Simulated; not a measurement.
Wall time of one geometry of hexadecane (C16H34) on 1 x GB300 with 34 host threads. Gaussian bases, the program's default integral fits (for RI-MP2 def2-universal-jkfit and cc-pVTZ-RIFIT instead), an otherwise idle machine; small jobs can leave threads idle. Runs that failed, didn't converge or took under half a second are not listed.

```csv
level/basis,basis functions,asked for,time
RI-MP2/cc-pVTZ,956,energy,3.6 s
PBE/def2-TZVPD,898,energy and forces,5.5 s
PBE0/def2-TZVPD,898,energy and forces,8.8 s
r2SCAN/def2-TZVPD,898,energy and forces,10 s
wB97M-V/def2-TZVPD,898,energy and forces,23 s
```
